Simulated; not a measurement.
```yaml
crystal:
  lattice:
    - [3.15936, 0.00000, 0.00000]
    - [-1.57968, 2.73608, 0.00000]
    - [0.00000, 0.00000, 31.54000]
  atoms:
    - { symbol: S, position: [0.66667, 0.33333, 0.30241] }
    - { symbol: W, position: [0.33333, 0.66667, 0.35183] }
    - { symbol: S, position: [0.66667, 0.33333, 0.40539] }
    - { symbol: Hf, position: [0.33333, 0.66667, 0.46290] }
    - { symbol: Hf, position: [0.66667, 0.33333, 0.54171] }
    - { symbol: Hf, position: [0.33333, 0.66667, 0.62442] }
    - { symbol: Hf, position: [0.66667, 0.33333, 0.69972] }
```

Calculation: PBE+D3(BJ) (plane waves to 420 eV, PAW). Scalar-relativistic, without spin–orbit coupling; with elements this heavy it can move edges by tenths of an eV. Its k-point mesh 15×15×1, Fermi–Dirac width 0.05 eV. A dipole correction is on.

**Question.** Name the layers and their stacking, and give its binding and band alignment.

**Answer.** Hf-slab (1×1) on WS2 (1×1), started at parallel, no shift (WS2 trigonal-prismatic (1H); facing atoms over hollows or bridges; layers strained to one cell); the local minimum reached from a spacing of 2.9 Å, and another start can end elsewhere.
| Item | Value |
|---|---|
| step of the vacuum level across the stack (top less bottom) | -0.04 eV |
| in-plane strain of Hf-slab against the same thin slab relaxed alone | +0.3 % |
| interaction energy of the frozen layers | -177.8 meV/Å² |
| interaction energy without the D3 term at this geometry | -104.1 meV/Å² |
| work functions of the lower and upper faces | 4.39 and 4.35 eV |
| estimate of the barrier from a rigid shift of the sheet's edges | withheld, since binding this strong or this close can mix the sheet's bands with the metal's |
| work function of the Hf-slab alone, frozen as in the stack, on the face that meets WS2 | 4.43 eV |
| electron barrier by the Schottky–Mott rule, from the layers frozen as in the stack | 0.59 eV |
